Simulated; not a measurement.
**Response to strain in TiC**

The reference is TiC in the rock salt structure (space group Fm-3m, No. 225; a = 4.3285 Å; relaxed with 0.1 eV smearing). Axes: x, y, z lie along the cube axes.

Strains are applied to the cell and any free atomic positions relax; under stress the whole cell relaxes.

The values are results of r2SCAN (PAW, no spin-orbit coupling), earlier PAW set, not measurements.

Notes on the quantities. energy relative to the base: free energy F.

```tsv
case	shortest interatomic distance	energy relative to the base
base	2.164 Å	0 meV/atom
isotropic strain −1.19 %	2.138 Å	+11 meV/atom
isotropic strain +2.86 %	2.226 Å	+56 meV/atom
isotropic strain +3.02 %	2.230 Å	___
uniaxial strain ε_xx = −0.93 %	2.144 Å	+1.5 meV/atom
uniaxial strain ε_xx = −0.67 %	2.150 Å	+0.8 meV/atom
uniaxial strain ε_yy = −5.97 %	2.035 Å	+75 meV/atom
uniaxial strain ε_yy = −0.51 %	2.153 Å	+0.4 meV/atom
tensor shear ε_xy = −0.49 %	2.164 Å	___
uniaxial stress, 0.5 GPa compression along x	2.162 Å	0.0 meV/atom
```

Q: Complete the table.

A: 
- isotropic strain +3.02 %, energy relative to the base: +62 meV/atom
- tensor shear ε_xy = −0.49 %, energy relative to the base: +0.6 meV/atom

Stability under load was not tested beyond the relaxation. The final runs are not spin-polarised.
